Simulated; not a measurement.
Response to strain in Sr

The parent structure is Sr in the hcp (Mg type) structure (space group P6_3/mmc, No. 194; relaxed with 0.1 eV smearing).

```xyz
2
Lattice="4.1951 0.0000 0.0000 -2.0976 3.6331 0.0000 0.0000 0.0000 6.8766" Properties=species:S:1:pos:R:3 pbc="T T T"
Sr     0.0000     2.4221     1.7191
Sr     2.0976     1.2110     5.1574
```

Cartesian axes are those of the cell as printed.

Strains are applied to the cell and any free atomic positions relax; under biaxial strain the out-of-plane vector relaxes too.

Computed with PBEsol (PAW, no SOC).

Notes on the quantities. pressure: mean of the normal stresses, compression positive.

| case | volume per atom | pressure | space group |
|---|---|---|---|
| base | 52.40 Å³ | 0.0 GPa | P6_3/mmc (No. 194) |
| biaxial strain +0.95 %, plane normal [001], relaxed out of plane | 53.24 Å³ | -0.2 GPa | P6_3/mmc (No. 194) |
| biaxial strain +1.20 %, plane normal [001], relaxed out of plane | 53.46 Å³ | -0.2 GPa | P6_3/mmc (No. 194) |
| isotropic strain −4.35 % | 45.86 Å³ | 2.0 GPa | P6_3/mmc (No. 194) |
| isotropic strain −1.00 % | 50.85 Å³ | 0.4 GPa | P6_3/mmc (No. 194) |
| isotropic strain +1.72 % | 55.15 Å³ | -0.6 GPa | P6_3/mmc (No. 194) |
| tensor shear ε_xy = −0.14 % | 52.40 Å³ | 0.0 GPa | P2_1/m (No. 11) |

Whether these cells are dynamically stable was not tested. This is not the structure that Sr has at room temperature and ambient pressure.
